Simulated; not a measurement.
Hops of point defects in zinc-blende AlP, each between lowest sites run for its defect: PBE bands (plane waves to 420 eV, PAW, climbing-image NEB) beside r2SCAN single points (500 eV) at the PBE geometries. Static nuclei, no finite-size correction. The rows are a random draw from the bands that converged and passed our checks of state and shape. Saddle orders were checked for a part of the study's bands only and are not shown. Vacancies start on their lattice site; split forms were not set up. Charge states are imposed.

```tsv
Row	Defect	Route	Hop (Å)	Cell and PBE mesh	r2SCAN k-points	PBE barrier x (eV)	r2SCAN barrier y (eV)
1	interstitial O, charge -2	O moves farthest	3.89	64 sites, 2×2×2 shifted	same mesh	2.35	2.65
2	interstitial Be, charge +2	Be moves farthest	3.88	64 sites, 2×2×2 shifted	same mesh	1.09	1.22
3	P vacancy, charge +3	a nearby P jumps into the vacancy (strongly reconstructed ends)	3.96	64 sites, 2×2×2 shifted	same mesh	2.13	2.43
4	Si-vacancy pair (Si on Al, Al vacant), charge -2	a nearby Al jumps into the vacancy (Si-vacancy distance between ideal sites 3.90 Å throughout)	3.74	64 sites, 2×2×2 shifted	same mesh	1.58	1.75
5	interstitial Cu, charge +1	Cu moves farthest	3.89	64 sites, 2×2×2 shifted	same mesh	0.60	0.66
6	interstitial H, charge +1	H moves farthest	1.68	64 sites, 2×2×2 shifted	same mesh	0.21	0.25
7	In-vacancy pair (In on Al, Al vacant), charge -3	a nearby Al jumps into the vacancy (In-vacancy distance between ideal sites 3.90 Å throughout)	3.74	64 sites, 2×2×2 shifted	same mesh	1.77	?
```

**Question.** Fit a straight line y = a x + b to rows 1 to 6, predict row 7, and compare with the computed value.

**Answer.** Means: x̄ = 1.327, ȳ = 1.493 eV. Sums: Sxx = 3.588, Sxy = 4.060 eV². So a = Sxy/Sxx = 1.132 and b = ȳ − a x̄ = -0.009 eV, with a scatter of 0.02 eV about the line. Row 7: 1.132 × 1.77 − 0.009 ≈ 1.99 eV. The computed r2SCAN value is 1.92 eV, -0.07 eV from the line, beyond the scatter. The line only summarises these rows of one host.
